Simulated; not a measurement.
Cell and atoms of amorphous Ta18O40: The frame is taken from the quench, at a set temperature of 300 K (mean kinetic temperature of the stretch 328 K), run with the CHGNet potential and a short-range wall. O atoms were pushed apart under 1.9 Å during the dynamics, to hinder bonds among them. The volume is set by the preparation, not predicted. It is a model cell: composition and starting density were chosen by hand, and all elements were melted together. Formal charges leave 10 electrons over. Levels lie close to the Fermi energy in this frame, and no moments were tried. The stretch lasted under a few ps.

```xyz
58
Lattice="9.3570 0.0000 0.0000 0.0000 9.3570 0.0000 0.0000 0.0000 9.3570" Properties=species:S:1:pos:R:3 pbc="T T T"
Ta     3.0310     5.8859     1.1915
Ta     3.5905     1.2787     6.9611
Ta     0.0067     0.8836     5.9760
Ta     6.8936     5.8518     5.4011
Ta     1.7738     3.7811     5.9665
Ta     5.4357     4.4811     7.6442
Ta     5.9003     0.3695     4.4071
Ta     0.3918     6.7585     6.8376
Ta     0.9194     6.0345     3.7027
Ta     4.4133     7.5128     8.0978
Ta     8.8851     7.3456     1.1233
Ta     7.6910     3.0007     4.3026
Ta     6.4504     6.4067     2.7940
Ta     2.1134     2.2401     0.5670
Ta     7.2471     0.5870     8.9928
Ta     4.6365     3.8299     4.6404
Ta     2.3573     8.9399     3.2437
Ta     8.0995     3.7528     0.7284
O      5.8361     2.3911     3.8605
O      3.7073     4.5061     6.3367
O      2.7974     7.2131     9.2928
O      5.8295     8.6664     8.7583
O      1.6255     6.8375     5.2984
O      6.3557     7.8698     4.3317
O      5.2660     6.4323     6.7694
O      4.5382     5.5761     8.8978
O      0.6609     8.7823     6.9884
O      0.4461     2.9118     0.0484
O      7.9728     7.1551     6.4032
O      7.6513     5.5344     1.2861
O      2.7152     7.0270     2.9232
O      7.7812     1.0003     4.7350
O      4.8309     6.4765     1.7931
O      1.1655     0.1496     4.5720
O      4.8434     2.5694     7.8286
O      8.7073     9.1707     0.4652
O      5.0191     5.6267     4.3487
O      1.0592     5.4880     1.5590
O      9.2748     6.8061     8.7249
O      3.4771     8.7031     6.9159
O      4.1689     0.0056     3.5224
O      3.1540     1.0664     8.9088
O      1.0838     4.9073     7.3026
O      7.1488     4.3062     8.4338
O      0.4280     7.7884     2.7862
O      3.2422     2.3376     5.1529
O      8.3811     5.6602     3.8046
O      6.4184     3.8397     5.8680
O      7.9053     1.2168     7.4038
O      8.4569     3.2146     2.5836
O      3.0442     3.8399     1.0396
O      6.8609     2.0306     0.7220
O      1.7723     1.9941     7.0840
O      1.8913     1.0527     2.0321
O      0.0264     2.9136     5.3821
O      5.3524     0.6595     6.2122
O      7.2344     7.9708     1.9513
O      2.0108     4.4525     4.1761
```

These are PBE, scalar-relativistic without spin-orbit coupling (plane waves to 420 eV, PAW) values and carry that method's errors. Sampling: the zone centre alone; Fermi-Dirac width 0.02 eV; no spin polarisation. One k-point is coarse where levels lie close to the Fermi energy, as here: forces can move by some tenths of an eV/Å on a denser mesh.

Question: What static pressure (without the ions' kinetic part) does the frame have on this sampling and cutoff?

Answer: -0.41 GPa

Question: What forces act on the atoms?

Answer: 
```csv
atom,Fx,Fy,Fz
Ta1,1.13,-1.17,1.45
Ta2,1.80,1.55,0.44
Ta3,1.39,-0.88,1.31
Ta4,-0.58,-0.05,-0.70
Ta5,0.85,-0.33,0.10
Ta6,-0.14,-1.94,-1.41
Ta7,-1.47,-0.84,2.07
Ta8,-0.19,0.80,0.56
Ta9,0.70,-0.66,-0.02
Ta10,0.96,0.32,-0.67
Ta11,-0.64,-1.17,0.88
Ta12,0.41,3.87,-0.27
Ta13,-0.87,-1.22,0.90
Ta14,0.79,-0.06,1.02
Ta15,-0.16,0.10,-0.09
Ta16,0.13,-0.75,0.69
Ta17,-1.70,0.45,0.03
Ta18,0.46,-0.94,-0.71
O19,-1.20,-1.98,-0.98
O20,-0.37,-0.39,0.32
O21,-0.29,1.08,-0.96
O22,-1.29,-0.89,-0.36
O23,-0.27,0.80,-0.11
O24,0.02,-0.03,-0.09
O25,0.91,0.70,0.39
O26,-1.27,0.21,1.35
O27,-0.62,-0.29,-0.03
O28,-1.58,0.34,0.56
O29,0.00,-0.14,-0.57
O30,0.22,1.14,0.39
O31,0.15,-0.65,-0.88
O32,0.26,-0.30,-0.17
O33,-0.39,-0.80,-0.02
O34,0.65,0.73,0.10
O35,-0.37,0.96,-0.49
O36,1.04,0.21,-0.53
O37,0.23,1.57,-1.30
O38,0.12,1.40,0.92
O39,0.34,-0.04,0.04
O40,-0.13,-1.38,1.03
O41,0.83,0.52,0.49
O42,-0.19,0.06,0.55
O43,0.21,0.44,-0.08
O44,0.06,-0.61,0.78
O45,0.29,0.85,-0.78
O46,0.77,-0.27,0.42
O47,-0.26,0.66,0.65
O48,-0.70,-0.73,-0.19
O49,0.63,-0.03,-0.33
O50,-0.54,-0.53,-0.11
O51,-0.11,-0.30,-0.25
O52,0.67,1.34,0.07
O53,-2.13,0.63,-0.93
O54,0.38,0.01,-0.39
O55,-0.10,-0.57,0.48
O56,0.99,-0.40,-3.05
O57,-0.30,-0.22,-0.37
O58,0.47,-0.20,-1.12
```
(forces in eV/Å)
